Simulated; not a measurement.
**What biaxial strain −0.83 %, plane normal [110], relaxed out of plane does to HgTe**

The reference is HgTe in the zinc blende structure (space group F-43m, No. 216; a = 6.651 Å). Axes: x, y, z lie along the cube axes.

Modification: compressive biaxial strain of 0.83 % in the plane normal to [110], as in epitaxy on a mismatched substrate; the out-of-plane cell vector and the atoms relax.

All numbers come from PBE, PAW, 420 eV (no spin-orbit coupling), earlier PAW set. Settings: 12×12×12 k-points, 0.05 eV Fermi–Dirac smearing.

| quantity | base | changed | shift |
|---|---|---|---|
| volume per atom | 36.77 Å³ | 36.41 Å³ | -0.36 Å³ |
| space group | F-43m (No. 216) | Imm2 (No. 44) | – |
| shortest interatomic distance | 2.880 Å | 2.867 Å | -0.013 Å |
| energy relative to the base (free energy F) | 0 meV/atom | +1.0 meV/atom | +1.0 meV/atom |
| pressure (mean of the normal stresses, compression positive) | 0.0 GPa | 0.3 GPa | +0.3 GPa |
| band gap | zero | zero | – |
| out-of-plane strain (rough) | – | +0.69 % | – |
| mean in-plane stress (compression positive) (rough) | – | +0.5 GPa | – |

Final structure (turned so that z lies along the plane normal):

```
CELL_PARAMETERS angstrom
      4.66372     0.00000     0.00000
      0.00000     6.59549     0.00000
      2.33186     3.29775     2.36766
ATOMIC_POSITIONS crystal
  Te 0.50000 0.25146 0.00000
  Hg 0.00000 0.99854 0.00000
```

Without a gap, meshes like the base's 12×12×12 leave anisotropic stresses uncertain by several tenths of a GPa, and small strain energies with them. With Hg and Te present, leaving out spin-orbit coupling can change the band edges. Stability against distortions was not tested. All final runs are without spin polarisation. A zero or small gap of HgTe can be the functional's error rather than a property of the material.
